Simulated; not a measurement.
(MgSe)2/(CdSe)12 rock salt (001) superlattice on MgSe (CdSe held in this type, which need not be the stable form)

A (001) superlattice of 2 layers of MgSe and 12 of CdSe (both in the rock salt type), in-plane lattice that of MgSe; the cell holds Mg2Se14Cd12 (CdSe held in this type, which need not be the stable form).

The numbers are results of PBE (plane waves to 420 eV, PAW), not measurements. No spin–orbit coupling; PBE gaps are too small against experiment. Its k-point mesh 8×8×1, Fermi–Dirac width 0.01 eV.

* **period**: 41.15 Å
* **in-plane lattice vector**: 3.895 Å
* **strain of bulk CdSe held on this lattice, in plane and along the normal**: -4.00 %, then +3.47 %
* **PBE gap of the superlattice over the mesh and listed points off it**: closed, bands overlapping by 0.6 eV, a closing that PBE's small gaps can cause

```xyz
28
Lattice="3.8945 0.0000 0.0000 0.0000 3.8945 0.0000 0.0000 0.0000 41.1529" Properties=species:S:1:pos:R:3 pbc="T T T"
Mg     0.0000     0.0000    -0.0128
Se     1.9473     1.9473     0.0095
Mg     1.9473     1.9473     2.7768
Se     0.0000     0.0000     2.7546
Cd     0.0000     0.0000     5.6585
Se     1.9473     1.9473     5.6109
Cd     1.9473     1.9473     8.6115
Se     0.0000     0.0000     8.6036
Cd     0.0000     0.0000    11.5740
Se     1.9473     1.9473    11.5713
Cd     1.9473     1.9473    14.5414
Se     0.0000     0.0000    14.5436
Cd     0.0000     0.0000    17.5067
Se     1.9473     1.9473    17.5123
Cd     1.9473     1.9473    20.4741
Se     0.0000     0.0000    20.4760
Cd     0.0000     0.0000    23.4428
Se     1.9473     1.9473    23.4409
Cd     1.9473     1.9473    26.4102
Se     0.0000     0.0000    26.4047
Cd     0.0000     0.0000    29.3755
Se     1.9473     1.9473    29.3733
Cd     1.9473     1.9473    32.3429
Se     0.0000     0.0000    32.3456
Cd     0.0000     0.0000    35.3054
Se     1.9473     1.9473    35.3133
Cd     1.9473     1.9473    38.2584
Se     0.0000     0.0000    38.3060
```
